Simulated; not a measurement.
A run: SnSe2 with a change (uniaxial strain ε_xx = +1.50 %); the program, PBE-D3(BJ), PAW, cutoff 420 eV, scalar-relativistic without spin-orbit coupling.

Input:

Input:
```yaml
crystal:
  lattice:
    - [3.8977798327, 0, 0]
    - [-1.9488899163, 3.3256909886, 0]
    - [0, 0, 6.0065552748]
  atoms:
    - { symbol: Sn, position: [0, 0, 0] }
    - { symbol: Se, position: [0.3333333333, 0.6666666667, 0.2652983617] }
    - { symbol: Se, position: [0.6666666667, 0.3333333333, 0.7347016383] }
basis: { ecutwfc: 420, ecutrho_ratio: 4, xc_grid: 2, fft_grid_basis: typed }
kpoints: { mp_grid: { grid: [10, 10, 6] } }
hamiltonian:
  xc: pbe
  dispersion: d3bj
  pseudopotentials: { kind: paw }
scf: { occupations: { method: fermi_dirac, width: 0.05 }, convergence: { dr2_threshold: 0.0000000003 } }
relax: { f_tol: 0.005, max_steps: 50 }
output: { forces: true, stress: true }
checkpoint: { write: state.ck, write_every: 1000 }
```

Output (explanatory and most iteration lines left out):

```
Relaxation: its limit of steps is 50 (relax.max_steps)
Pseudopotential: Sn, paw, valence charge 14
Pseudopotential: Se, paw, valence charge 16
Crystal: 3 atoms, lattice volume = 77.862 Å³
Basis set: ecut = 420 eV, 1517 PW (Γ), exchange–correlation on 54×54×90 points (8 copies of the dense FFT grid, shifted against one another)
Bands: 28, of which v1, the nominal top of the filled ones, is band 23 counted from 1 (22 counted from 0)
Symmetry: 4 space group operations
Space group: C2/m (ITA 12), of the structure as read, at distance tolerance 4.3e-5 Å
k-points: 172 of 600
Functional: x = pbe(κ = 0.804, μ = 0.2195149727645171), c = pbe(β = 0.06672455060314922)
SCF iter   1: F=—  HF=-16964.417638 eV  |F-HF|=—  |Δ(HF+E_count)|=         —  Δρ=1.73e-3  dr2=3.15e-3  ethr=1.77e-3  ⟨swp⟩=6.5  Hψ=21405  notcnv=0
SCF iter   2: F=—  HF=-16964.416460 eV  |F-HF|=—  |Δ(HF+E_count)|=   1.18e-3  Δρ=7.52e-4  dr2=3.22e-4  ethr=6.84e-6  ⟨swp⟩=2.5  Hψ=9951  notcnv=0  defer=5
SCF 1 converged in 8 iterations: F = -16964.416595 eV  dr2 = 2.27e-10
relax step   1: F+E_penalty+E_count = -16964.41659476 eV  Δ(F+E_penalty+E_count) = +0.000e0 eV  max|allowed force component| = 7.104e-2 eV/Å  Δτ_max = 0.0000 Å  (8 SCF iters, accepted)
Crystal: 3 atoms, lattice volume = 77.862 Å³
SCF iter   1: F=—  HF=-16964.415396 eV  |F-HF|=—  |Δ(HF+E_count)|=         —  Δρ=1.50e-3  dr2=1.83e-3  ethr=4.20e-6  ⟨swp⟩=2.0  Hψ=15666  notcnv=0  defer=56
SCF iter   2: F=—  HF=-16964.414905 eV  |F-HF|=—  |Δ(HF+E_count)|=   4.91e-4  Δρ=6.85e-4  dr2=3.08e-4  ethr=3.98e-6  ⟨swp⟩=2.0  Hψ=5484  notcnv=0  defer=56
SCF 2 converged in 8 iterations: F = -16964.414842 eV  dr2 = 8.14e-11
relax step   2: F+E_penalty+E_count = -16964.41484226 eV  Δ(F+E_penalty+E_count) = +1.752e-3 eV  max|allowed force component| = 1.475e-1 eV/Å  Δτ_max = 0.0241 Å  (8 SCF iters, rejected (line search))
Crystal: 3 atoms, lattice volume = 77.862 Å³
SCF iter   1: F=—  HF=-16964.417425 eV  |F-HF|=—  |Δ(HF+E_count)|=         —  Δρ=1.02e-3  dr2=8.32e-4  ethr=1.79e-5  ⟨swp⟩=3.4  Hψ=10395  notcnv=0  defer=58
SCF iter   2: F=—  HF=-16964.417201 eV  |F-HF|=—  |Δ(HF+E_count)|=   2.25e-4  Δρ=4.58e-4  dr2=1.39e-4  ethr=1.81e-6  ⟨swp⟩=2.0  Hψ=6544  notcnv=0  defer=57
SCF 3 converged in 8 iterations: F = -16964.417178 eV  dr2 = 3.32e-11
relax step   3: F+E_penalty+E_count = -16964.41717842 eV  Δ(F+E_penalty+E_count) = -5.837e-4 eV  max|allowed force component| = 2.680e-3 eV/Å  Δτ_max = 0.0080 Å  (8 SCF iters, accepted)
SCF converged after 8 iterations
Free energy (F): -16964.417178 eV
Internal energy: -16964.416756 eV  (E = F + TS)
E sigma→0 (E₀):  -16964.416967 eV
Entropy (-TS):   -0.000422 eV (-0.141 meV/atom)
Fermi energy:    8.390967 eV
  E_disp       = -1.075549  (pairwise vdW)
--- Forces (eV/Å), atoms counted from 1 ---
  atom   1  Sn     0.00000000     0.00000000     0.00000000
  atom   2  Se     0.00000000     0.00267961    -0.00111113
  atom   3  Se    -0.00000000    -0.00267961     0.00111113
--- Stress (GPa, compression-positive) ---
       -1.459951       0.000000       0.000000
        0.000000      -0.423269       0.032142
        0.000000       0.032142      -0.265292
  P = ⅓ Tr σ = -0.7162 GPa (-7.162 kbar)
--- Relaxed structure (3 steps of the walk, 2 accepted, 0 SCFs on fresh bases) ---
  atoms:
    - { symbol: Sn, position: [2.6984965427632215e-31, 2.377477338687364e-42, 0.0] }
    - { symbol: Se, position: [0.33363448173451643, 0.667268963469033, 0.2640174519171812] }
    - { symbol: Se, position: [0.6663655182654834, 0.33273103653096675, 0.7359825480828186] }
```

No phonon test of stability was made. The cell was made from SnSe2 in the CdI2 type structure (space group P-3m1, No. 164; layered, stacked along the Cartesian z axis) by this change: uniaxial strain ε_xx = +1.50 %.
